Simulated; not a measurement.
**Response to strain and stress in Mg2Si**

Base system: Mg2Si (space group Fm-3m, No. 225).

```yaml
crystal:
  lattice:
    - [0.00000, 3.18242, 3.18242]
    - [3.18242, 0.00000, 3.18242]
    - [3.18242, 3.18242, 0.00000]
  atoms:
    - { symbol: Si, position: [0.00000, 0.00000, 0.00000] }
    - { symbol: Mg, position: [0.25000, 0.25000, 0.25000] }
    - { symbol: Mg, position: [0.75000, 0.75000, 0.75000] }
```

Cartesian axes are those of the cell as printed.

Strains are applied to the cell and any free atomic positions relax; under stress the whole cell relaxes.

Calculations: DFT with PBE, PAW potentials and a 420 eV plane-wave cutoff, spin-orbit coupling left out.

Candidates:
(a) uniaxial stress, 5 GPa tension along x
(b) isotropic strain −3.79 %
(c) tensor shear ε_xy = −0.46 %

Base values:

The smallest direct gap is 1.84 eV.

Q: Order them by smallest direct gap, highest first.

A: (b) isotropic strain −3.79 % (2.15 eV), (c) tensor shear ε_xy = −0.46 % (1.81 eV), (a) uniaxial stress, 5 GPa tension along x (1.49 eV)

Beyond what the load breaks, stability against distortions was not tested.
